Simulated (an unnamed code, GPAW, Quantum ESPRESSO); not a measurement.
# MoS2 (P-6m2, 3 atoms in the cell) computed with different codes at matched settings

Self-consistent single point on a single layer, with vacuum between its periodic images. The pressure is averaged over the whole cell, vacuum included.

```xyz
3
Lattice="3.1450 0.0000 0.0000 -1.5725 2.7236 0.0000 0.0000 0.0000 17.1214" Properties=species:S:1:pos:R:3 pbc="T T T"
Mo     0.0000     0.0000     0.0000
S      0.0000     1.8157     1.5322
S      0.0000     1.8157    15.5892
```

Shared settings, as the unnamed code writes them: kpoints.mp_grid.grid = 6 6 1; scf.occupations.method = fixed. Potentials and cutoffs stand in the table.

```csv
code,model,pressure (GPa),largest force (eV/Å),gap on the mesh (eV),cutoff
GPAW,"LDA (Perdew-Wang 92)+U, GPAW PAW datasets LDA (gpaw-data 1.0.1)",-0.18,0.220,1.607,600 eV
Quantum ESPRESSO,"LDA (PW92)+U, PseudoDojo standard norm-conserving (LDA) pseudopotentials",-0.10,0.238,1.624,80 Ry
unnamed code,"LDA (PW92)+U, PAW files made with PBE",-0.14,0.228,1.624,30.9 Ry
```

Hubbard term: U Mo-4d 3 eV, on ortho-atomic projectors in Quantum ESPRESSO and the unnamed code and on GPAW's own PAW projectors in GPAW.

Gaps are read on the mesh.

On the unnamed code's run: spin polarisation is off. The U value is a test value, and with U on an open shell several self-consistent states can exist.

The spread over the programs that give each value: pressure within 0.08 GPa; largest force within 0.018 eV/Å; gap on the mesh within 0.017 eV.

The unnamed code's pressure is given at a fixed set of plane waves, as the other plane-wave codes print theirs. The same U acts on different projectors in each program, which moves gaps, moments and pressures.

The starting cell comes from a database of computed structures (which also holds hypothetical and non-ambient phases and stackings), without a prior relaxation at this level. Its lattice was rescaled by a random factor within 2.5 % of one.

Keys are those of the unnamed code.
